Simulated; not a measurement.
```yaml
crystal:
  lattice:
    - [3.37198, 0.00000, 0.00000]
    - [-1.68599, 2.92022, 0.00000]
    - [0.00000, 0.00000, 27.30000]
  atoms:
    - { symbol: S, position: [0.66667, 0.33333, 0.33617] }
    - { symbol: Ti, position: [0.00000, 0.00000, 0.38856] }
    - { symbol: S, position: [0.33333, 0.66667, 0.44083] }
    - { symbol: Se, position: [0.66667, 0.33333, 0.54267] }
    - { symbol: Mo, position: [0.00000, 0.00000, 0.60257] }
    - { symbol: Se, position: [0.66667, 0.33333, 0.66284] }
```

These are PBE+D3(BJ) (plane waves to 420 eV, PAW) values and carry that method's errors. No spin–orbit coupling; the runs are not spin-polarised. Its k-point mesh 15×15×1, Fermi–Dirac width 0.05 eV. A dipole correction is on.

Question: Name the layers and their stacking, and give its binding and band alignment.

Answer: MoSe2 (1×1) on TiS2 (1×1), started at antiparallel, shifted by (1/3,2/3) (TiS2 octahedral (1T); MoSe2 trigonal-prismatic (1H); facing atoms over hollows or bridges; layers strained to one cell).
The step of the vacuum level across the stack (top less bottom) is -0.59 eV and the in-plane strain of MoSe2 against the same sheet relaxed alone is +2.7 %. The interaction energy of the frozen layers comes out as -32.9 meV/Å². The interaction energy without the D3 term at this geometry is +5.9 meV/Å² and the work functions of the lower and upper faces is 5.76 and 5.17 eV. The electron and hole barriers of MoSe2, by shifting the isolated sheet's edges rigidly with the potential inside it comes out as 1.04 and 0.25 eV. The work function of the free TiS2 face comes out as 5.77 eV. The electron barrier by the Schottky–Mott rule, from the layers frozen as in the stack is 1.63 eV.
